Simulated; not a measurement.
## CrCuO2 under a change: biaxial strain −2.79 %, plane normal [001], relaxed out of plane

Consider CrCuO₂ (space group R-3m, No. 166; a = 3.013 Å, c = 17.112 Å (hexagonal axes); ferromagnetic). Axes: x lies along a and z along c of the hexagonal cell.

Now apply this change: compressive biaxial strain of 2.79 % in the plane normal to [001], as in epitaxy on a mismatched substrate; the out-of-plane cell vector and the atoms relax.

All numbers come from PBE, no spin-orbit coupling. Γ-centred 13×13×13 mesh, Fermi–Dirac width 0.05 eV.

| quantity | base | changed | shift |
|---|---|---|---|
| shortest interatomic distance | 185.6 pm | 186.3 pm | +0.79 pm |
| energy relative to the base (free energy F) | 0 meV/atom | +14 meV/atom | +14 meV/atom |
| pressure (mean of the normal stresses, compression positive) | 0.00 GPa | 4.91 GPa | +4.916 GPa |
| band gap | 1.08 eV | 0.97 eV | -0.103 eV |
| gap character | indirect, S₂–F (12 % along) → k = (0.077, 0.385, 0.385) in the run's primitive reciprocal basis | indirect, S₂–F (13 % along) → L | – |
| smallest direct gap | 1.29 eV | 1.17 eV | -0.125 eV |
| width of the top valence band | 1.69 eV | 1.82 eV | +0.13 eV |
| magnetic state | ferromagnetic | ferromagnetic | – |
| out-of-plane strain | – | +1.59 % | – |
| ratio −ε⊥/ε∥ | – | 0.57 | – |
| mean in-plane stress (compression positive) | – | +7.4 GPa | – |

Final structure (turned so that z lies along the plane normal):

```xyz
4
Lattice="2.9286 0.0000 0.0000 1.4643 2.5363 0.0000 1.4643 -0.8454 5.7943" Properties=species:S:1:pos:R:3 pbc="T T T"
Cu     0.0000     0.0000     0.0000
Cr     4.3930     0.8454     2.8972
O      2.9286     0.0000     1.8634
O      2.9286     1.6909     3.9309
```

Stability against distortions was not tested. No Hubbard U is applied and the magnetic state is the run's own (CrCuO2 ferromagnetic); small cells can't hold the antiferromagnetic order that many such compounds have, so gaps and moments can be off. The strained cell's gap joins edges of opposite spin (a spin-flip gap), while the base's joins edges of the same spin.
